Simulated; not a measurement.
The parent structure is YOF (space group P4/nmm, No. 129; a cell from a computed database, its experimental status unchecked).

```yaml
crystal:
  lattice:
    - [3.81086, 0.00000, 0.00000]
    - [0.00000, 3.81086, 0.00000]
    - [0.00000, 0.00000, 5.42129]
  atoms:
    - { symbol: Y, position: [0.50000, 0.00000, 0.71138] }
    - { symbol: Y, position: [0.00000, 0.50000, 0.28862] }
    - { symbol: O, position: [0.00000, 0.00000, 0.50000] }
    - { symbol: O, position: [0.50000, 0.50000, 0.50000] }
    - { symbol: F, position: [0.50000, 0.50000, 0.00000] }
    - { symbol: F, position: [0.00000, 0.00000, 0.00000] }
```

Levels (PAW): PBEsol (420 eV, scalar-relativistic without spin-orbit coupling); PBEsol+SOC (420 eV, noncollinear with spin-orbit coupling).

The geometry is relaxed with PBEsol.

| Quantity | Value |
|---|---|
| PBEsol electron mass | 0.67 mₑ along c, 0.47 mₑ across (at Γ) |
| PBEsol gap character | indirect, A–Z (53 % along) → Γ |
| PBEsol smallest direct gap | 5.29 eV |
| PBEsol band gap | 5.03 eV |

With PBEsol+SOC at the same geometry, the electron mass stays 0.67 mₑ along c, 0.47 mₑ across (at Γ); the gap character stays indirect, A–Z (53 % along) → Γ; the smallest direct gap decreases by 0.02 eV (5.29 eV → 5.27 eV); the band gap remains 5.03 eV.

Single points use the geometry relaxed with PBEsol. Differences between runs with and without spin-orbit coupling are approximate. Masses are band curvatures over ±0.01 Å⁻¹ around the edge. Whether these cells are dynamically stable was not tested.
